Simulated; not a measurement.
A geometry from early in the relaxation of Ti on a Hf site (middle of the slab) in a 2x1 cell of the 1x1 (100) surface of monoclinic HfO2 (cut with top plane 2 O).

Host crystal: monoclinic HfO2, with a band gap (PBE, scalar-relativistic without spin-orbit coupling).

```yaml
crystal:
  lattice:
    - [10.42402, 0.00000, 0.00000]
    - [0.00000, 5.35246, 0.00000]
    - [0.00000, 0.00000, 28.50000]
  atoms:
    - { symbol: O, position: [0.09314, 0.86339, 0.33630] }
    - { symbol: O, position: [0.59314, 0.86339, 0.33630] }
    - { symbol: O, position: [0.15686, 0.36339, 0.33630] }
    - { symbol: O, position: [0.65686, 0.36339, 0.33630] }
    - { symbol: Hf, position: [0.03646, 0.16028, 0.37287] }
    - { symbol: Hf, position: [0.53646, 0.16028, 0.37287] }
    - { symbol: Hf, position: [0.21354, 0.66028, 0.37287] }
    - { symbol: Hf, position: [0.71354, 0.66028, 0.37287] }
    - { symbol: O, position: [0.36947, 0.90072, 0.39944] }
    - { symbol: O, position: [0.86947, 0.90072, 0.39944] }
    - { symbol: O, position: [0.38053, 0.40072, 0.39944] }
    - { symbol: O, position: [0.88053, 0.40072, 0.39944] }
    - { symbol: O, position: [0.12160, 0.43921, 0.42373] }
    - { symbol: O, position: [0.62160, 0.43921, 0.42373] }
    - { symbol: O, position: [0.12840, 0.93921, 0.42373] }
    - { symbol: O, position: [0.62840, 0.93921, 0.42373] }
    - { symbol: Ti, position: [0.27678, 0.17504, 0.45058] }
    - { symbol: Hf, position: [0.77678, 0.17504, 0.45058] }
    - { symbol: Hf, position: [0.47322, 0.67504, 0.45058] }
    - { symbol: Hf, position: [0.97322, 0.67504, 0.45058] }
    - { symbol: O, position: [0.33351, 0.50181, 0.48738] }
    - { symbol: O, position: [0.83351, 0.50181, 0.48738] }
    - { symbol: O, position: [0.41649, 0.00181, 0.48738] }
    - { symbol: O, position: [0.91649, 0.00181, 0.48738] }
    - { symbol: O, position: [0.08351, 0.67450, 0.51262] }
    - { symbol: O, position: [0.58351, 0.67450, 0.51262] }
    - { symbol: O, position: [0.16649, 0.17450, 0.51262] }
    - { symbol: O, position: [0.66649, 0.17450, 0.51262] }
    - { symbol: Hf, position: [0.02678, 0.00128, 0.54942] }
    - { symbol: Hf, position: [0.52678, 0.00128, 0.54942] }
    - { symbol: Hf, position: [0.22322, 0.50128, 0.54942] }
    - { symbol: Hf, position: [0.72322, 0.50128, 0.54942] }
    - { symbol: O, position: [0.37160, 0.73711, 0.57627] }
    - { symbol: O, position: [0.87160, 0.73711, 0.57627] }
    - { symbol: O, position: [0.37840, 0.23711, 0.57627] }
    - { symbol: O, position: [0.87840, 0.23711, 0.57627] }
    - { symbol: O, position: [0.11947, 0.27560, 0.60056] }
    - { symbol: O, position: [0.61947, 0.27560, 0.60056] }
    - { symbol: O, position: [0.13053, 0.77559, 0.60056] }
    - { symbol: O, position: [0.63053, 0.77559, 0.60056] }
    - { symbol: Hf, position: [0.28646, 0.01603, 0.62713] }
    - { symbol: Hf, position: [0.78646, 0.01603, 0.62713] }
    - { symbol: Hf, position: [0.46354, 0.51603, 0.62713] }
    - { symbol: Hf, position: [0.96354, 0.51603, 0.62713] }
    - { symbol: O, position: [0.34314, 0.31293, 0.66370] }
    - { symbol: O, position: [0.84314, 0.31293, 0.66370] }
    - { symbol: O, position: [0.40686, 0.81293, 0.66370] }
    - { symbol: O, position: [0.90686, 0.81293, 0.66370] }
```

Slab: 48 atoms, 9.3 Å thick at the start (thin: gaps and levels are the slab's own); k 2x4x1, smearing 0.01 eV, dipole-corrected; one frame; no symmetry held; spin-polarised, no spin-orbit, no U.

Q: Which of the free atoms feel forces over three tenths of the largest in PBE, and what are they? Held atoms (counted from 1): 1, 2, 3, 4.

A: 

```json
[
 {"atom": "O23", "Fx (eV/Å)": "-1.40", "Fy": "0.88", "Fz": "-1.01"},
 {"atom": "O27", "Fx (eV/Å)": "0.68", "Fy": "0.01", "Fz": "-0.99"},
 {"atom": "Ti17", "Fx (eV/Å)": "0.57", "Fy": "0.05", "Fz": "0.97"},
 {"atom": "O21", "Fx (eV/Å)": "-0.31", "Fy": "-0.96", "Fz": "-0.52"},
 {"atom": "O15", "Fx (eV/Å)": "0.82", "Fy": "0.66", "Fz": "0.38"},
 {"atom": "O11", "Fx (eV/Å)": "-0.41", "Fy": "-0.45", "Fz": "0.55"}
]
```
